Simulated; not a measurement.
Take PbTiO$_{3}$ (space group P4mm, No. 99; a = 3.8419 Å, c = 4.4871 Å) as the base. Axes: x, y, z lie along a, b, c of the conventional cell.

Level of theory: r2SCAN/PAW, scalar-relativistic without spin-orbit coupling.

For the base:

```
Property                       Value
-------------------  ---------------
Gap character        indirect, X → Z
Volume per atom             13.25 Å³
Smallest direct gap          3.16 eV
```

The change: compressive biaxial strain of 0.61 % in the plane normal to [001], as in epitaxy on a mismatched substrate; the out-of-plane cell vector and the atoms relax.

Task: What happens to the gap character?

Result: The gap character remains indirect, X → Z.

Task: What happens to the volume per atom?

Result: The volume per atom increases by 0.055 Å³, from 13.25 Å³ to 13.30 Å³.

Task: What happens to the smallest direct gap?

Result: The smallest direct gap grows by 0.13 eV, from 3.16 eV to 3.29 eV.

Spin-orbit coupling, missing from the scalar runs, can matter with Pb. Stability against distortions was not tested. All final runs are without spin polarisation.
